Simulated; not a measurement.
# Energy of InSb (space group No. 62) less that of zinc-blende InSb, by level of theory

The No. 62 cell is a hypothetical one, started in the GeS type, that relaxed to almost exactly the rock-salt structure at each of these levels. No measured value is used here.

Put these levels in order of the energy of InSb (space group No. 62) less that of zinc-blende InSb that they give for InSb, smallest first: PBE, PBE-D3(BJ), PBEsol.

PBE-D3(BJ) (54 meV/atom), PBEsol (81 meV/atom), PBE (144 meV/atom)

Each level is taken at its own relaxed cell. The program's density-functional and Hartree–Fock values are scalar-relativistic unless marked +SOC, with PAW data made under PBE.
